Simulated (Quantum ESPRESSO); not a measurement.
Quantum ESPRESSO is run on ZnS (P6_3mc, 8 atoms in the cell), and the run fails. The aim is a self-consistent single point with DFT, PBE, plane waves, GBRV 1.5 ultrasoft (PBE) pseudopotentials.

Cell that was meant: a = 3.7419 Å, b = 3.7419 Å, c = 12.2334 Å, α = 90.00°, β = 90.00°, γ = 120.00°.

Part of the input:

```fortran
 ecutrho = 250
 occupations = 'smearing'
 smearing = 'gauss'
/
&ELECTRONS
 conv_thr = 1e-10
/
```

Output, abridged:

```
 %%%%%%%%%%%%%%%%%%%%%%%%%%%%%%%%%%%%%%%%%%%%%%%%%%%%%%%%%%%%%%%%%%%%%%%%%%%%%%
     Error in routine  set_occupations (1):
      smearing requires a value for gaussian broadening (degauss)
 %%%%%%%%%%%%%%%%%%%%%%%%%%%%%%%%%%%%%%%%%%%%%%%%%%%%%%%%%%%%%%%%%%%%%%%%%%%%%%

     stopping ...
```

### Question
From the messages shown, name the fault and mend the input.

### Answer
The fault is smearing without a width. A smearing function needs a non-zero width. To fix it, give the width. The program stopped before any SCF iteration.

An input that runs soundly differs in these lines (not the only fix; some lines may just follow from the change or write a value another way):
```diff
+ degauss = 0.000734986
```

With that input, the run converged in 11 iterations: free energy E − TS -26436.6736 eV; top of the valence band (on the code's own zero) 7.66 eV; gap on the k-point mesh 2.42 eV; pressure 7.02 GPa; largest force (vector length) 0.034 eV/Å (DFT, PBE, plane waves, GBRV 1.5 ultrasoft (PBE) pseudopotentials).

On the sound input: the starting cell comes from a database of computed structures (which also holds hypothetical and non-ambient phases and stackings), without a prior relaxation at this level. Its lattice was rescaled by a random factor within 2.5 % of one. With a pressure of about 7 GPa the cell is away from its equilibrium volume at this level.
